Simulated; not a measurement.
Subject: the energy of one form of RhSi over another. The value is E(A) − E(B), in meV per atom.

A: RhSi (Pnma), 8 atoms in the cell; this is a cell whose start was taken from, or built on, an entry of a structure database, and that this text hasn't matched to a measured one; spin state with PBE: run without spin, k-point mesh 12×6×6 on the run's own vectors.
```
CELL_PARAMETERS angstrom
      0.00000    -3.10785     0.00000
     -5.58290     0.00000     0.00000
      0.00000     0.00000    -6.41846
ATOMIC_POSITIONS crystal
  Si 0.75000 0.81522 0.55658
  Si 0.25000 0.18478 0.44342
  Si 0.25000 0.68478 0.05658
  Si 0.75000 0.31522 0.94342
  Rh 0.75000 0.99731 0.20262
  Rh 0.25000 0.00269 0.79738
  Rh 0.25000 0.50269 0.70262
  Rh 0.75000 0.49731 0.29738
```

B: RhSi (P2₁3), 8 atoms in the cell; this is a cell whose start was taken from, or built on, an entry of a structure database, and that this text hasn't matched to a measured one; spin state with PBE: run without spin, k-point mesh 8×8×8 on the run's own vectors.
```
RhSi
1.0
    4.71829     0.00000     0.00000
    0.00000     4.71829     0.00000
    0.00000     0.00000     4.71829
Si Rh
4 4
Cartesian
  0.74594   1.61320   3.10509
  1.61320   3.10509   0.74594
  3.10509   0.74594   1.61320
  3.97235   3.97235   3.97235
  3.99801   3.07943   1.63887
  3.07943   1.63887   3.99801
  1.63887   3.99801   3.07943
  0.72028   0.72028   0.72028
```

All numbers come from an electronic-structure code, plane waves with PAW, its PAW set soft_1, cutoff 420 eV. The structures are at rest with PBE; other levels are single points on them. Neutral cells; Fermi-Dirac smearing of at most 0.05 eV in the solids, energies taken to zero width. The lattices are those relaxed with PBE, so at other levels the solids can be strained, which adds to the spread. A D3(BJ) dispersion term is included only in PBE+D3(BJ); the other levels have none. Space groups of crystals are read within 0.01 Å. Static lattices, no vibrational contributions. No structure search was made; lower ones may exist.

Levels: PBE, PBE+D3(BJ), LDA, PBEsol, RPBE.

**Question.** Do the levels agree on which is lower?

**Answer.** RhSi (Pnma) (A): PBE (-27), LDA (-9), RPBE (-30); too close to call: PBE+D3(BJ) (4), PBEsol (-1) (values in meV/atom; within 4 meV/atom of zero counts as too close to call). The levels shown span 34 meV/atom, from RPBE (-30) to PBE+D3(BJ) (4).
